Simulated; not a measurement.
MgO (model structure, started from the litharge type, relaxed to flat square MgO layers with space group P4/mmm, No. 123; a and c are those of the 2-atom cell): properties by level of theory

```json
[
 {"level (code)": "PBE", "equilibrium lattice constant a (Å)": "___", "c axis length (Å)": "5.186", "formation enthalpy (eV/atom)": "-2.284"},
 {"level (code)": "PBEsol", "equilibrium lattice constant a (Å)": "2.809", "c axis length (Å)": "4.559", "formation enthalpy (eV/atom)": "-2.299"},
 {"level (code)": "PBE-D3(BJ)", "equilibrium lattice constant a (Å)": "2.812", "c axis length (Å)": "3.774", "formation enthalpy (eV/atom)": "-2.293"}
]
```

Task: Complete the blanks.

Result: 
- PBE, equilibrium lattice constant a (Å): 2.829

The program's density-functional and Hartree–Fock values are scalar-relativistic unless marked +SOC, with PAW data made under PBE.

Computed values are for the static lattice.

A model structure was made by putting elements into a prototype or built by hand; it is no filed structure, need not be a known phase, and can be a saddle point held by its symmetry.
